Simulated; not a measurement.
Most stable of the computed structures of the (510) surface of germanium against the chemical potentials. Δμ(H) counts from half an H2 molecule at 0 K. Candidates: 2 pairs of surface atoms bonded, H on every dangling bond; 2 pairs of surface atoms bonded, H on 5 of 6 dangling bonds, none on a paired Ge at depth 0.0 Å [spin, 1.0 μB a cell]; unpaired: 0 pairs of surface atoms bonded, no caps (2 Ge–Ge bonds formed); 2 pairs of surface atoms bonded, H on all but both atoms of one pair (paired Ge at depth 0.0 Å) [spin start, no net moment]; 2 pairs of surface atoms bonded, H on 5 of 6 dangling bonds, none on a one-bond Ge at depth 1.1 Å [spin, 1.0 μB a cell]; unpaired: 0 pairs of surface atoms bonded, H on every dangling bond; 2 pairs of surface atoms bonded, no caps; 2 pairs of surface atoms bonded, H on 5 of 6 dangling bonds, none on a paired Ge at depth 0.6 Å [spin, 1.0 μB a cell]. Reservoirs: Ge: germanium. These are constructed structures in small cells; real faces may alloy, dewet or reconstruct in larger ones, and not all known structures of the face are among them. Slabs of about 14 Å with all that they carry, Fermi-Dirac smearing of 0.025 eV. Bottom of the slabs: built like the top, H on every dangling bond, free. Relaxed from the named starts with such symmetry as they have, on meshes of like density; energies extrapolated to zero smearing; no spin-orbit coupling, no U. Spin-polarised runs, if any, are marked in brackets, and their order is one that fits the cell; the others ran without spin.

All values below come from PBE (plane waves to 420 eV, PAW).

```tsv
Δμ(H) (eV)	lowest structure
-2.0	unpaired: 0 pairs of surface atoms bonded, no caps
-1.5	(withheld)
-1.0	(withheld)
-0.5	2 pairs of surface atoms bonded, H on all but both atoms of one pair (paired Ge at depth 0.0 Å)
0.0	(withheld)
```

**Question.** Complete the blanks.

**Answer.** 
- -1.5, lowest structure: unpaired: 0 pairs of surface atoms bonded, no caps
- -1.0, lowest structure: unpaired: 0 pairs of surface atoms bonded, no caps
- 0.0, lowest structure: 2 pairs of surface atoms bonded, H on every dangling bond
